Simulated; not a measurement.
Consider ZnSnO$_{3}$ (space group R-3, No. 148; a = 5.3076 Å, c = 14.0250 Å (hexagonal axes); a cell from a computed database, its experimental status unchecked).

Structures relaxed with PBEsol, scalar-relativistic without spin-orbit coupling.

Base:

Simulated powder pattern, Cu Kα1, λ = 1.54056 Å (kinematic, ideal powder, no thermal factors, no anomalous dispersion; the 8 strongest lines at most, above 2 %, up to 2θ = 90°):

```json
[
 {"2θ (°)": "23.12", "I/Imax (%)": "23", "hkl": "(012)"},
 {"2θ (°)": "32.08", "I/Imax (%)": "100", "hkl": "(104)"},
 {"2θ (°)": "33.75", "I/Imax (%)": "93", "hkl": "(110)"},
 {"2θ (°)": "38.99", "I/Imax (%)": "20", "hkl": "(2 -1 3)"},
 {"2θ (°)": "47.25", "I/Imax (%)": "40", "hkl": "(024)"},
 {"2θ (°)": "52.10", "I/Imax (%)": "38", "hkl": "(2 -1 6)"},
 {"2θ (°)": "59.31", "I/Imax (%)": "37", "hkl": "(3 -1 4)"},
 {"2θ (°)": "60.36", "I/Imax (%)": "31", "hkl": "(300)"}
]
```

Now apply this change: full substitution Sn → Pd; the structure is relaxed again.

After the change:

Simulated powder pattern, Cu Kα1, λ = 1.54056 Å (kinematic, ideal powder, no thermal factors, no anomalous dispersion; the 8 strongest lines at most, above 2 %, up to 2θ = 90°):

```json
[
 {"2θ (°)": "23.77", "I/Imax (%)": "36", "hkl": "(012)"},
 {"2θ (°)": "32.89", "I/Imax (%)": "89", "hkl": "(104)"},
 {"2θ (°)": "34.82", "I/Imax (%)": "100", "hkl": "(110)"},
 {"2θ (°)": "40.15", "I/Imax (%)": "23", "hkl": "(2 -1 3)"},
 {"2θ (°)": "48.65", "I/Imax (%)": "34", "hkl": "(024)"},
 {"2θ (°)": "53.51", "I/Imax (%)": "46", "hkl": "(2 -1 6)"},
 {"2θ (°)": "61.21", "I/Imax (%)": "31", "hkl": "(3 -1 4)"},
 {"2θ (°)": "62.43", "I/Imax (%)": "32", "hkl": "(300)"}
]
```

The indices refer to each structure's own conventional cell; one index is shown for lines that coincide.

Whether these cells are dynamically stable was not tested. As relaxed here, ZnPdO3 is a hypothetical phase, not in the database extracts checked.
